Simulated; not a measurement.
H on the 1x1 (0001) surface of hexagonal WC (cut with top plane W), one in a 2x2 cell, energies for each (29.6 Å²). Energies are against ½ H2(g), without zero-point or thermal terms; each row is named by its start.

Computed with PBE (plane waves to 420 eV, PAW).

Model: 29-atom slab, 8.4 Å thick at the start under the adsorbate (thin: gaps and levels are the slab's own), 6x6x1 mesh, Fermi-Dirac 0.1 eV, dipole correction, 12 atoms held, the rest relaxed; each run with such symmetry as its start has; no spin, no spin-orbit, no U, no dispersion correction.

A negative adsorption energy means that the adsorbate is more stable on the surface than in its reference. Heights count from the host atoms within 0.3 Å of the top one.

```json
[
 {"starting site": "top W", "E_ads (eV)": "___", "height (Å)": "1.83", "nearest host atom (Å)": "W 1.78", "bonded to": "W", "Δ work function (eV)": "0.44", "lateral drift (Å)": "0.0"},
 {"starting site": "over C at depth 1.4 Å", "E_ads (eV)": "-0.74", "height (Å)": "1.06", "nearest host atom (Å)": "W 2.01", "bonded to": "3 W", "Δ work function (eV)": "-0.47", "lateral drift (Å)": "0.0"},
 {"starting site": "hollow W-W-W", "E_ads (eV)": "-0.89", "height (Å)": "0.96", "nearest host atom (Å)": "W 1.97", "bonded to": "3 W", "Δ work function (eV)": "-0.35", "lateral drift (Å)": "0.0"},
 {"starting site": "bridge W-W (span 2.9 Å)", "E_ads (eV)": "-0.89", "height (Å)": "0.96", "nearest host atom (Å)": "W 1.97", "bonded to": "3 W", "Δ work function (eV)": "-0.35", "lateral drift (Å)": "0.8"}
]
```

Problem. Fill in the missing entries.

Solution. 
- top W, E_ads (eV): 0.29
